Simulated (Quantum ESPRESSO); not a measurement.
# Short convergence ladders for a (111) slab of Na2Te (cut from a parent of space group no. 225; 6 atoms in the cell)

```yaml
crystal:
  lattice:
    - [5.15322, 0.00000, 0.00000]
    - [2.57661, 4.46282, 0.00000]
    - [0.00000, 0.00000, 20.31140]
  atoms:
    - { symbol: Na, position: [0.00000, 0.00000, 0.34463] }
    - { symbol: Na, position: [0.66667, 0.66667, 0.44821] }
    - { symbol: Na, position: [0.33333, 0.33333, 0.55179] }
    - { symbol: Na, position: [0.00000, 0.00000, 0.65537] }
    - { symbol: Te, position: [0.33333, 0.33333, 0.39642] }
    - { symbol: Te, position: [0.66667, 0.66667, 0.60358] }
```

Base method: LDA (PZ), GBRV 1.5 ultrasoft (LDA) pseudopotentials (plane waves; Quantum ESPRESSO 7.5).

Base settings: ecutwfc = 40 Ry; ecutrho = 200 Ry; occupations = smearing; smearing = fermi-dirac; degauss = 0.00147 Ry; potentials = {Na: na_lda_v1.5.uspp.F.UPF, Te: te_lda_v1.uspp.F.UPF}; K_POINTS = automatic 3 3 1 0 0 0; conv_thr = 1e-10 Ry; mixing_beta = 0.3.

The count of work is k-points × plane waves × bands × iterations; it is no time. Core times come from one kind of shared machine, to one figure; runs under 30 s give none.

**The k-point mesh**

Only quantities that move along the ladder and can be compared are tabulated.

```tsv
K_POINTS	free energy less the last step's (meV/atom)	largest difference of a force vector from the last step's (eV/Å)	count of work / last	core time / last (rough)
automatic 2 2 1 0 0 0	85.12	0.073	0.090	0.2
automatic 3 3 1 0 0 0	11.48	0.007	0.15	0.3
automatic 4 4 1 0 0 0	2.00	0.002	0.17	0.3
automatic 5 5 1 0 0 0	0.42	0.001	0.21	0.3
automatic 6 6 1 0 0 0	0.10	0.000	0.32	0.4
automatic 8 8 1 0 0 0	0.01	0.000	0.45	0.6
automatic 10 10 1 0 0 0	0.00	0.000	0.63	0.6
automatic 14 14 1 0 0 0	0.00	0.000	1.0	1
```

Coarsest K_POINTS that holds the free energy within 0.5 meV/atom of the last step, with all finer ones: automatic 5 5 1 0 0 0, at 0.21 of the last step's count of work and about 0.3 of the last step's time; the step before is off by 2.0 meV/atom.

Coarsest K_POINTS that holds the forces within 0.02 eV/Å of the last step, with all finer ones: automatic 3 3 1 0 0 0, at 0.15 of the last step's count of work and about 0.3 of the last step's time; the step before is off by 0.073 eV/Å.

**The depth of the slab**

On a (111) slab of Na2Te (cut from a parent of space group no. 225; 3 atoms in the cell), and deeper slabs.

Surface energy = (E_slab − N e_bulk)/2A, with e_bulk from the bulk crystal on its finest mesh (120 k-points); errors per atom of slab and bulk, whose meshes differ, grow with N. The steady rise of the surface energy below comes mostly from this mismatch (the slabs' 3 3 1 mesh is too coarse), and is no true effect of depth.

The mesh stays at the base's, so the ladder's end is converged at best in this setting alone.

| atoms | unrelaxed surface energy (J/m²) | gap on the mesh (eV) | count of work / last | core time / last (rough) |
|---|---|---|---|---|
| 3 | 0.279 | 1.922 | 0.057 | 0.1 |
| 6 | 0.285 | 1.877 | 0.15 | 0.2 |
| 9 | 0.295 | 1.847 | 0.25 | 0.2 |
| 12 | 0.305 | 1.839 | 0.40 | 0.4 |
| 15 | 0.315 | 1.836 | 0.61 | 0.5 |
| 18 | 0.325 | 1.835 | 0.76 | 0.7 |
| 21 | 0.334 | 1.834 | 1.0 | 1 |

Smallest size that holds the gap on the mesh within 0.02 eV of the last step, with all finer ones: 9, at 0.25 of the last step's count of work and about 0.2 of the last step's time; the step before is off by 0.043 eV.

On the base run: the starting cell comes from a database of computed structures (which also holds hypothetical and non-ambient phases and stackings), without a prior relaxation at this level. The slab is cut from that crystal, and its faces are unrelaxed. Its lattice was rescaled by up to half a per cent. Spin-orbit coupling is off. Spin polarisation is off, though cut faces can carry moments; a gap of a slab can lie between surface states.
